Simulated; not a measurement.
Starting geometry of a relaxation of a model of amorphous alumina (Al24O36), as a machine-learned potential (CHGNet) left it. It is a model cell: composition and starting density were chosen by hand, and all elements were melted together.

```
Al2O3
1.0
    8.44529     0.00000     0.00000
    0.00000     8.44529     0.00000
    0.00000     0.00000     8.44529
Al O
24 36
Direct
  0.11026   0.05399   0.02576
  0.63491   0.15437   0.60071
  0.55968   0.59036   0.91984
  0.42642   0.41922   0.65505
  0.95200   0.29141   0.46701
  0.25153   0.05277   0.63531
  0.52216   0.84668   0.11287
  0.74345   0.53015   0.63699
  0.19497   0.65865   0.65965
  0.88696   0.69603   0.90952
  0.77206   0.66089   0.26574
  0.19759   0.69618   0.04042
  0.01640   0.43823   0.16720
  0.65575   0.34966   0.30460
  0.86723   0.85091   0.54018
  0.27874   0.20941   0.29609
  0.49583   0.78241   0.54538
  0.16315   0.87035   0.35705
  0.80988   0.04530   0.23443
  0.38789   0.55020   0.30077
  0.73742   0.96995   0.88247
  0.40376   0.17503   0.91834
  0.06712   0.33317   0.76754
  0.75116   0.30799   0.94190
  0.59452   0.54995   0.20711
  0.77084   0.51343   0.85867
  0.90112   0.01073   0.03406
  0.07359   0.18317   0.61286
  0.53573   0.01575   0.97226
  0.52074   0.36783   0.91011
  0.40211   0.70647   0.00161
  0.21093   0.53428   0.17589
  0.08244   0.28054   0.30196
  0.44092   0.33250   0.32223
  0.93248   0.64276   0.11408
  0.76494   0.17995   0.41850
  0.85426   0.45285   0.31851
  0.24101   0.45076   0.76015
  0.93750   0.43805   0.62550
  0.68542   0.76717   0.96615
  0.33275   0.55087   0.50760
  0.74957   0.16348   0.78420
  0.62079   0.37487   0.56035
  0.68962   0.86987   0.24202
  0.98496   0.32606   0.97074
  0.86450   0.84885   0.75344
  0.74248   0.68191   0.48325
  0.54181   0.62053   0.70456
  0.06796   0.74142   0.50835
  0.21152   0.07841   0.84483
  0.63369   0.94421   0.57629
  0.42600   0.18775   0.67603
  0.31917   0.84380   0.65105
  0.27747   0.17600   0.09406
  0.27329   0.04274   0.41941
  0.16838   0.87952   0.14055
  0.71816   0.22971   0.13659
  0.95396   0.95747   0.36976
  0.09590   0.68738   0.85798
  0.40282   0.77413   0.32640
```

Computed with PBE, scalar-relativistic without spin-orbit coupling (plane waves to 420 eV, PAW). Sampling: one k-point at (1/4, 1/4, 1/4); Fermi-Dirac width 0.02 eV; no spin polarisation. The cell is held.

Neighbours within Al-Al 2.66 Å, Al-O 2.26 Å, O-O 1.58 Å count as bonded. Two cations that share two anions don't count as bonded, nor two that share one unless they lie closer than Al-Al 2.59 Å.

### Question
What does the relaxation do?

### Answer
The energy falls by 4 meV/atom in 11 steps, and the largest force component goes from 0.34 to 0.005 eV/Å. The calculation finished and met its thresholds. A later point on a denser mesh shows stress components of up to 2.4 GPa. Mean coordination at one set of cut-offs (metal atoms count anions alone where O, N, F or Cl are present): Al 4.83 to 4.79, O 3.22 to 3.19.

### Question
Which 12 atoms move most, and how (Å, apart from the cell's own change and a common shift)?

### Answer

```
atom     dx     dy     dz
----  -----  -----  -----
Al21  -0.23  -0.02  -0.50
O41   -0.26  -0.30   0.05
O51   -0.16   0.08   0.34
O60   -0.10  -0.14   0.34
Al7    0.11   0.14  -0.30
Al15   0.28  -0.09  -0.05
O50   -0.10   0.26   0.00
O29   -0.05   0.10  -0.22
O40   -0.01   0.12  -0.20
Al17  -0.11   0.11   0.15
O38    0.04  -0.06   0.19
O53   -0.12   0.01   0.16
```
